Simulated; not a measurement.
Input:

```xyz
5
Lattice="3.9127 0.0000 0.0000 0.0000 3.9127 0.0000 0.0000 0.0000 3.9127" Properties=species:S:1:pos:R:3 pbc="T T T"
Sr     0.0000     0.0000     0.0000
Ti     1.9564     1.9564     1.9564
O      1.9564     0.0000     1.9564
O      0.0000     1.9564     1.9564
O      1.9564     1.9564     0.0000
```

Space group of this cell: Pm-3m, cubic perovskite. The cell is taken as given; by r2SCAN its mean pressure is -0.8 GPa.

The current runs along the normal of the first two printed vectors, the (001) plane. All runs by the program, plane waves and PAW, without spin-orbit coupling; the base is r2SCAN.

```json
[
 {"run": "base", "mean pressure (GPa)": "-0.8", "gap (eV)": "2.25", "mid-gap κ (1/Å)": "0.259"},
 {"run": "all lengths scaled by 0.98", "mean pressure (GPa)": "12.0", "gap (eV)": "2.39", "mid-gap κ (1/Å)": "0.262"},
 {"run": "all lengths scaled by 1.02", "mean pressure (GPa)": "-10.5", "gap (eV)": "2.11", "mid-gap κ (1/Å)": "0.255"},
 {"run": "lda in place of r2scan", "mean pressure (GPa)": "-8.3", "gap (eV)": "1.77", "mid-gap κ (1/Å)": "0.240"},
 {"run": "lengths across the current scaled by 0.98, ions clamped", "mean pressure (GPa)": "7.5", "gap (eV)": "2.30", "mid-gap κ (1/Å)": "0.261"},
 {"run": "lengths across the current scaled by 1.02, ions clamped", "mean pressure (GPa)": "-7.5", "gap (eV)": "…", "mid-gap κ (1/Å)": "0.259"},
 {"run": "lengths along the current scaled by 0.97, ions clamped", "mean pressure (GPa)": "5.5", "gap (eV)": "2.27", "mid-gap κ (1/Å)": "0.262"},
 {"run": "lengths along the current scaled by 1.03, ions clamped", "mean pressure (GPa)": "-5.7", "gap (eV)": "…", "mid-gap κ (1/Å)": "0.255"},
 {"run": "pbesol in place of r2scan", "mean pressure (GPa)": "-3.0", "gap (eV)": "…", "mid-gap κ (1/Å)": "…"}
]
```

Task: Complete the blanks.

Result: 
- lengths across the current scaled by 1.02, ions clamped, gap (eV): 2.13
- lengths along the current scaled by 1.03, ions clamped, gap (eV): 2.13
- pbesol in place of r2scan, gap (eV): 1.82
- pbesol in place of r2scan, mid-gap κ (1/Å): 0.242
